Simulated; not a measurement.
## Sr3Ru2O7, pressure series

Consider Sr₃Ru₂O₇ (space group I4/mmm, No. 139; a = 3.844 Å, c = 20.663 Å).

This is the idealised tetragonal structure, with unrotated RuO₆ octahedra; in the real crystal they are rotated about the c axis, which lowers the symmetry to orthorhombic. Cell and atoms are relaxed at each pressure within I4/mmm, so the rotations can't appear.

Method: PBEsol (PAW, no spin-orbit coupling).

Notes on the quantities. enthalpy: H = E + PV relative to the base's energy.

| change | volume per atom | enthalpy |
|---|---|---|
| base | 12.72 Å³ | – |
| pressure 0.3 GPa | 12.70 Å³ | +0.02 eV/atom |
| pressure 0.7 GPa | 12.66 Å³ | +0.06 eV/atom |
| pressure 1.5 GPa | 12.60 Å³ | +0.12 eV/atom |
| pressure 3 GPa | 12.50 Å³ | +0.24 eV/atom |
| pressure 5 GPa | 12.36 Å³ | +0.39 eV/atom |

Load acts through the strain it causes; cell and atoms are relaxed under it. No phonon test of stability was made. No other phases were tried under pressure. No Hubbard U is applied, and correlation can decide whether such a compound is a metal. All final runs are without spin polarisation.
